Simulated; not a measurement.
A structure of MoPt2 (1 1 0) on alpha cristobalite (1 0 1) (film strained to the substrate, started from cuts of the bulks and a machine-learned relaxation; slabs O26Si12 and Mo8Pt16, which can lie off the formulas) off equilibrium:

```
CELL_PARAMETERS angstrom
      8.73100     0.00000     0.07076
      0.00000     5.08305    -0.08389
      3.83096    -1.66547    23.19444
ATOMIC_POSITIONS crystal
  O  0.38509 0.05181 0.04229
  O  0.87291 0.55877 0.04282
  Si 0.47242 0.70983 0.15703
  Si 0.97808 0.16018 0.15592
  Si 0.33188 0.18239 0.10789
  Si 0.83018 0.63455 0.11185
  O  0.65521 0.75611 0.13327
  O  0.41736 0.46234 0.11775
  O  0.97822 0.17118 0.22488
  O  0.37501 0.97848 0.15306
  O  0.94729 0.85839 0.13269
  O  0.44371 0.64681 0.22423
  O  0.84591 0.36646 0.14457
  O  0.14592 0.24703 0.12244
  Si 0.05598 0.82619 0.33833
  Si 0.56383 0.24248 0.33597
  Si 0.91969 0.30368 0.29008
  Si 0.41381 0.72094 0.29364
  O  0.24190 0.84506 0.31740
  O  0.98981 0.59816 0.29669
  O  0.55632 0.24725 0.40529
  O  0.97811 0.11331 0.33449
  O  0.53701 0.94170 0.31052
  O  0.01440 0.75086 0.40447
  O  0.43310 0.44852 0.32352
  O  0.73196 0.33386 0.30407
  Si 0.65106 0.88585 0.52196
  Si 0.15392 0.29384 0.51808
  Si 0.51469 0.36795 0.47209
  Si 0.00795 0.77943 0.47376
  O  0.83933 0.88753 0.50671
  O  0.58544 0.66314 0.47814
  O  0.11201 0.31220 0.58792
  O  0.59118 0.17740 0.51149
  O  0.13768 0.98957 0.49060
  O  0.59384 0.83215 0.58885
  O  0.03690 0.48750 0.49318
  O  0.32890 0.38842 0.49417
  Mo 0.08414 0.34451 0.67286
  Mo 0.57351 0.90673 0.67276
  Mo 0.01661 0.05613 0.76894
  Mo 0.51763 0.56345 0.76724
  Mo 0.97011 0.79649 0.86182
  Mo 0.47013 0.31318 0.85769
  Mo 0.90363 0.51318 0.95792
  Mo 0.41251 0.03050 0.95758
  Pt 0.39118 0.35738 0.67718
  Pt 0.88764 0.87827 0.67664
  Pt 0.21258 0.85457 0.67658
  Pt 0.71835 0.36941 0.67721
  Pt 0.34865 0.05493 0.76669
  Pt 0.86308 0.55945 0.76481
  Pt 0.18205 0.55992 0.77029
  Pt 0.67832 0.05961 0.76977
  Pt 0.31308 0.80196 0.86283
  Pt 0.80916 0.29504 0.86098
  Pt 0.12539 0.29428 0.86626
  Pt 0.63392 0.79971 0.86580
  Pt 0.26796 0.48895 0.95342
  Pt 0.77328 0.99645 0.95429
  Pt 0.09773 0.97496 0.95418
  Pt 0.59342 0.47481 0.95256
```

The numbers are results of PBE (plane waves to 420 eV, PAW), not measurements. Scalar-relativistic, without spin–orbit coupling; the runs are not spin-polarised. Its k-point mesh 3×5×1, Fermi–Dirac width 0.05 eV.

What forces act on the atoms (eV/Å, in the order given), and what is the pressure?


```csv
atom,Fx,Fy,Fz
O1,-0.054,-0.133,-1.636
O2,-0.096,-0.078,-1.552
Si3,0.016,-0.004,0.138
Si4,-0.075,0.017,0.100
Si5,-0.091,0.235,0.902
Si6,0.031,0.058,0.901
O7,0.131,-0.034,-0.252
O8,-0.024,-0.175,-0.244
O9,0.012,-0.019,0.003
O10,-0.046,0.065,-0.270
O11,-0.039,-0.100,-0.193
O12,-0.015,-0.009,-0.016
O13,-0.023,0.129,-0.224
O14,0.159,-0.043,-0.242
Si15,0.006,-0.025,0.009
Si16,-0.042,0.026,0.033
Si17,-0.014,-0.058,0.027
Si18,0.041,-0.007,-0.011
O19,-0.011,0.017,0.009
O20,-0.013,-0.027,-0.038
O21,-0.002,-0.017,0.016
O22,0.001,-0.027,0.010
O23,0.024,0.022,-0.005
O24,-0.003,-0.006,-0.032
O25,-0.023,0.013,0.005
O26,0.018,0.033,-0.017
Si27,0.119,0.153,-0.936
Si28,-0.089,-0.050,-0.937
Si29,-0.009,0.004,-0.114
Si30,0.092,0.014,-0.068
O31,-0.165,0.013,0.250
O32,0.049,0.099,0.246
O33,0.092,0.033,1.526
O34,0.052,-0.163,0.259
O35,0.036,0.123,0.218
O36,0.050,-0.067,1.625
O37,0.073,-0.102,0.206
O38,-0.110,-0.025,0.252
Mo39,-0.520,0.255,-1.220
Mo40,-0.278,-0.760,-1.445
Mo41,-0.097,0.599,-0.596
Mo42,-0.044,0.718,-0.194
Mo43,0.093,-0.480,0.780
Mo44,-0.001,-0.524,0.769
Mo45,0.466,0.090,1.230
Mo46,0.269,-0.400,1.279
Pt47,0.315,0.140,-0.659
Pt48,0.302,0.084,-0.466
Pt49,0.052,-0.026,-0.412
Pt50,-0.257,0.226,-0.543
Pt51,0.760,0.123,0.466
Pt52,0.455,0.134,0.334
Pt53,-0.607,0.109,0.113
Pt54,-0.627,0.015,0.238
Pt55,0.634,-0.163,-0.218
Pt56,0.557,0.032,-0.224
Pt57,-0.446,-0.041,-0.479
Pt58,-0.669,-0.192,-0.509
Pt59,0.278,0.037,0.299
Pt60,0.000,0.096,0.392
Pt61,-0.432,0.054,0.539
Pt62,-0.261,-0.010,0.578
```

Pressure: -3.99 GPa.
